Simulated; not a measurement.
**A series of runs on the (110) slab of Nb3Sn (cut from a parent of space group no. 223; 16 atoms in the cell)**

```yaml
crystal:
  lattice:
    - [5.32775, 0.00000, 0.00000]
    - [0.00000, 7.53458, 0.00000]
    - [0.00000, 0.00000, 20.58880]
  atoms:
    - { symbol: Nb, position: [0.50000, 0.68750, 0.43142] }
    - { symbol: Nb, position: [0.50000, 0.93750, 0.33999] }
    - { symbol: Nb, position: [0.00000, 0.93750, 0.43142] }
    - { symbol: Nb, position: [0.00000, 0.68750, 0.33999] }
    - { symbol: Nb, position: [0.25000, 0.31250, 0.38571] }
    - { symbol: Nb, position: [0.75000, 0.31250, 0.38571] }
    - { symbol: Nb, position: [0.50000, 0.18750, 0.61430] }
    - { symbol: Nb, position: [0.50000, 0.43750, 0.52286] }
    - { symbol: Nb, position: [0.00000, 0.43750, 0.61430] }
    - { symbol: Nb, position: [0.00000, 0.18750, 0.52286] }
    - { symbol: Nb, position: [0.25000, 0.81250, 0.56858] }
    - { symbol: Nb, position: [0.75000, 0.81250, 0.56858] }
    - { symbol: Sn, position: [0.00000, 0.56250, 0.47714] }
    - { symbol: Sn, position: [0.50000, 0.06250, 0.47714] }
    - { symbol: Sn, position: [0.00000, 0.06250, 0.66001] }
    - { symbol: Sn, position: [0.50000, 0.56250, 0.66001] }
```

Base run A: PBEsol, PAW files made with PBE, self-consistent single point.

Its settings: kpoints.mp_grid.grid = 5 4 1; hamiltonian.xc = pbesol; hamiltonian.pseudopotentials = {kind: paw} (the program's default PAW files); scf.occupations.method = gaussian; scf.occupations.width = 0.1 eV.

The starting cell comes from a database of computed structures (which also holds hypothetical and non-ambient phases and stackings), without a prior relaxation at this level. The slab is cut from that crystal, and its faces are unrelaxed. Its lattice was rescaled in the plane by a random factor within 2.5 % of one. Spin polarisation is off. The two faces of this cut differ, and no dipole correction was used. In the base run, forces exceed 1 eV/Å.

Runs:
- B: hamiltonian.xc: pbesol → lda [LDA (PW92)]
- C: hamiltonian.xc: pbesol → pbe [PBE]
- D: hamiltonian.xc: pbesol → rpbe [RPBE]
- E: hamiltonian.xc: pbesol → revpbe [revPBE]
- F: hamiltonian.xc: pbesol → blyp [BLYP]
- G: hamiltonian.xc: pbesol → r2scan [r2SCAN]

### Question
What does run B change against A?

### Answer
The largest force goes from 1.802 to 2.056 eV/Å.

### Question
What does run E change against A?

### Answer
The largest force goes from 1.802 to 1.555 eV/Å.

### Question
What does run G change against A?

### Answer
The largest force goes from 1.802 to 1.593 eV/Å.

```json
[
 {"run": "A", "largest force (eV/Å)": "1.802"},
 {"run": "B", "largest force (eV/Å)": "2.056"},
 {"run": "C", "largest force (eV/Å)": "1.527"},
 {"run": "D", "largest force (eV/Å)": "1.565"},
 {"run": "E", "largest force (eV/Å)": "1.555"},
 {"run": "F", "largest force (eV/Å)": "1.582"},
 {"run": "G", "largest force (eV/Å)": "1.593"}
]
```

Keys are those of the program.
